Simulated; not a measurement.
Take BPO4 (space group I-4, No. 82; a = 4.3785 Å, c = 6.6667 Å) as the base. Axes: x, y, z lie along a, b, c of the conventional cell.

One thing is altered: uniaxial stress, 8 GPa compression along x; all other stress components relax to zero.

Levels (PAW): PBEsol (420 eV, without spin-orbit coupling); r2SCAN (500 eV, scalar-relativistic without spin-orbit coupling); HSE06 (420 eV, without spin-orbit coupling).

One geometry, relaxed with PBEsol, under each level:

| level | band gap | lowest conduction level above the VBM at special points | pressure |
|---|---|---|---|
| PBEsol | 7.30 eV | Γ 7.30 eV; Y 8.73 eV; V₂ 8.84 eV; L₂ 8.85 eV | 2.67 GPa |
| r2SCAN | ___ | ___ | ___ |
| HSE06 | 9.43 eV | Γ 9.43 eV; Y 10.92 eV; V₂ 11.08 eV | – |

Problem. Give the withheld r2SCAN results.

Solution. 
- r2SCAN, band gap: 8.16 eV
- r2SCAN, lowest conduction level above the VBM at special points: Γ 8.16 eV; Y 9.71 eV; V₂ 9.86 eV; L₂ 9.87 eV
- r2SCAN, pressure: 0.08 GPa

Single points use the geometry relaxed with PBEsol. Their cutoffs differ, which shifts pressures a little. HSE06 was sampled on its mesh, a few special points and the semilocal edge points, so its gap is an upper bound. Load acts through the strain it causes; cell and atoms are relaxed under it. Beyond what the load breaks, stability against distortions was not tested. k-point labels follow each cell's own Brillouin zone.
